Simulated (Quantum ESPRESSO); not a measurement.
## Refining one setting for a (001) slab of CdS (cut from a parent of space group no. 186; 4 atoms in the cell)

```xyz
4
Lattice="4.1688 0.0000 0.0000 -2.0844 3.6103 0.0000 0.0000 0.0000 21.9428" Properties=species:S:1:pos:R:3 pbc="T T T"
Cd     2.0630     1.2406     7.9018
Cd    -0.0498     2.3654    11.4698
S      2.1449     1.2329    10.5356
S      0.0106     2.3817    13.9784
```

Level of theory: PBE, GBRV 1.5 ultrasoft (PBE) pseudopotentials (plane waves; Quantum ESPRESSO 7.5).

The starting cell comes from a database of computed structures (which also holds hypothetical and non-ambient phases and stackings), without a prior relaxation at this level. The slab is cut from that crystal, and its faces are unrelaxed. Its atoms were displaced at random. Spin polarisation is off, though cut faces can carry moments; the slab shows no gap. The two faces of this cut differ, and no dipole correction was used.

Held fixed: ecutwfc = 40 Ry; occupations = smearing; smearing = cold; degauss = 0.0073499 Ry; mixing_mode = local-TF; potentials = {Cd: cd_pbe_v1.uspp.F.UPF, S: s_pbe_v1.4.uspp.F.UPF}; K_POINTS = automatic 5 5 1 0 0 0; conv_thr = 1e-11 Ry; mixing_beta = 0.4.

ΔF is the free energy per atom less that of the last row (240 Ry).

The series runs over ecutrho = 80 Ry; 120 Ry; 160 Ry; 200 Ry; 240 Ry.

Task: From which setting on does the energy stay within 2 meV/atom of the last one?

Result: From ecutrho = 160 Ry on; the one before it is off by 7.5 meV/atom.

Task: From which setting on does the largest force stay within 0.01 eV/Å of the last one?

Result: From ecutrho = 120 Ry on; the one before it is off by 0.096 eV/Å. The value it settles on is 0.875 eV/Å at this level of theory and with the other settings as held.

| ecutrho | ΔF (meV/atom) | largest force (eV/Å) | iterations |
|---|---|---|---|
| 80 Ry | -161.4 | 0.780 | 27 |
| 120 Ry | -7.5 | 0.879 | 26 |
| 160 Ry | -1.25 | 0.875 | 26 |
| 200 Ry | 0.12 | 0.874 | 28 |
| 240 Ry | 0.00 | 0.875 | 26 |
